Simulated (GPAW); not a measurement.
**A short convergence ladder for In (I4/mmm, 1 atom in the cell)**

```
CELL_PARAMETERS angstrom
     -1.62987     1.62987     2.48243
      1.62987    -1.62987     2.48243
      1.62987     1.62987    -2.48243
ATOMIC_POSITIONS crystal
  In 0.00000 0.00000 0.00000
```

Base method: PBE, GPAW PAW datasets PBE (gpaw-data 1.0.1) (plane waves; GPAW 25.7.0).

Base settings: mode = pw; ecut = 550 eV; xc = PBE; kpts = 8 8 8; mesh shift (steps) = 0 0 0; occupations.name = fermi-dirac; occupations.width = 0.1 eV; nbands = -5; symmetry.symmorphic = false; symmetry.tolerance = 0.0005.

The count of work is k-points × plane waves × bands × iterations; it is no time. Core times come from one kind of shared machine, to one figure; runs under 30 s give none.

**The size of a vacancy's supercell**

On In (I4/mmm, 2 atoms in the cell), and larger cells.

Steps: 2 x 1 x 1 supercell, one In atom taken out, nothing relaxed; 2 x 2 x 1 supercell, one In atom taken out, nothing relaxed; and so on, with the mesh thinned roughly in proportion: 8 points along an axis become 4 when it is doubled and 3 when it is tripled. The mesh was not converged separately for each cell, so in this metal the changes between steps can hold mesh error as well as the effect of size.

Only quantities that move along the ladder and can be compared are tabulated.

| atoms | unrelaxed vacancy energy (eV) | count of work / last | core time / last (rough) |
|---|---|---|---|
| 2 | 0.410 | 0.15 | 0.07 |
| 4 | 0.431 | 0.18 | 0.10 |
| 8 | 0.425 | 0.20 | 0.1 |
| 12 | 0.341 | 0.81 | 0.5 |
| 18 | 0.320 | 0.97 | 0.6 |
| 27 | 0.182 | 1.0 | 1 |

Smallest size that holds the unrelaxed vacancy energy within 0.1 eV: not settled: the last two steps still differ by 0.14 eV, over half the tolerance, so the ladder does not show it.

On the base run: the starting cell has typed, rounded lattice constants, without a prior relaxation at this level. Its lattice was rescaled by up to half a per cent.
